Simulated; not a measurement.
Start of a relaxation of (InP)7/(InAs)7 zinc blende (110) superlattice on GaSb (the substrate's cell is 0.3 % off cubic on its mesh, so the two in-plane strains differ):

```xyz
28
Lattice="4.3996 0.0000 0.0000 0.0000 6.2011 0.0000 0.0000 0.0000 29.5769" Properties=species:S:1:pos:R:3 pbc="T T T"
In     0.0000     0.0000     0.0000
P      2.1998     1.5503     0.0000
In     2.1998     3.1006     2.0435
P      0.0000     4.6508     2.0435
In     0.0000     0.0000     4.0870
P      2.1998     1.5503     4.0870
In     2.1998     3.1006     6.1305
P      0.0000     4.6508     6.1305
In     0.0000     0.0000     8.1740
P      2.1998     1.5503     8.1740
In     2.1998     3.1006    10.2175
P      0.0000     4.6508    10.2175
In     0.0000     0.0000    12.2610
P      2.1998     1.5503    12.2610
In     2.1998     3.1006    14.3736
As     0.0000     4.6508    14.3736
In     0.0000     0.0000    16.5554
As     2.1998     1.5503    16.5554
In     2.1998     3.1006    18.7372
As     0.0000     4.6508    18.7372
In     0.0000     0.0000    20.9189
As     2.1998     1.5503    20.9189
In     2.1998     3.1006    23.1007
As     0.0000     4.6508    23.1007
In     0.0000     0.0000    25.2825
As     2.1998     1.5503    25.2825
In     2.1998     3.1006    27.4643
As     0.0000     4.6508    27.4643
```

Level of theory: PBE (plane waves to 420 eV, PAW). No spin–orbit coupling. Its k-point mesh 7×5×1, Fermi–Dirac width 0.01 eV.

Held fixed: cell quantities a, b, angles; free forces relaxed under 0.02 eV/Å.

### Question
What does it relax into, and how much energy is released?

### Answer
The energy falls by 0.123 eV, and the end has space group Pmm2, which the start had and the run cannot lower.

```xyz
28
Lattice="4.3996 0.0000 0.0000 0.0000 6.2011 0.0000 0.0000 0.0000 29.6797" Properties=species:S:1:pos:R:3 pbc="T T T"
In     0.0000     0.0617    -0.0020
P      2.1998     1.5362    -0.0184
In     2.1998     3.1535     2.0302
P      0.0000     4.6441     2.0388
In     0.0000     0.0483     4.0955
P      2.1998     1.5463     4.0892
In     2.1998     3.1465     6.1518
P      0.0000     4.6451     6.1518
In     0.0000     0.0483     8.2081
P      2.1998     1.5463     8.2144
In     2.1998     3.1535    10.2734
P      0.0000     4.6441    10.2647
In     0.0000     0.0617    12.3056
P      2.1998     1.5362    12.3219
In     2.1998     3.0718    14.4205
As     0.0000     4.6328    14.4420
In     0.0000    -0.0223    16.6307
As     2.1998     1.5268    16.6191
In     2.1998     3.0814    18.8048
As     0.0000     4.6244    18.8128
In     0.0000    -0.0163    20.9917
As     2.1998     1.5262    20.9917
In     2.1998     3.0814    23.1785
As     0.0000     4.6244    23.1705
In     0.0000    -0.0223    25.3526
As     2.1998     1.5268    25.3642
In     2.1998     3.0718    27.5629
As     0.0000     4.6328    27.5413
```
